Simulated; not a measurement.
Base system: Na$_{2}$S in the anti-fluorite structure (space group Fm-3m, No. 225; a = 6.5014 Å). Axes: x, y, z lie along the cube axes.

Level of theory: PBEsol (PAW; 420 eV plane waves; without spin-orbit coupling).

Before the change:

The valence-band top at Γ is 0.00, 0.00, 0.00 eV. The shortest interatomic distance is 2.815 Å.

Modification: uniaxial strain ε_zz = +2.00 %, all other strain components held at zero; the atoms relax in the strained cell.

Q: What does the calculation give for the valence-band top at Γ and shortest interatomic distance after the change?

A: The valence-band top at Γ (three highest levels, from the VBM) becomes 0.00, 0.00, -0.04 eV (base: 0.00, 0.00, 0.00 eV); the shortest interatomic distance grows by 0.019 Å, from 2.815 Å to 2.834 Å.

The levels and masses belong to the bands next to the band gap. Stability against distortions was not tested.
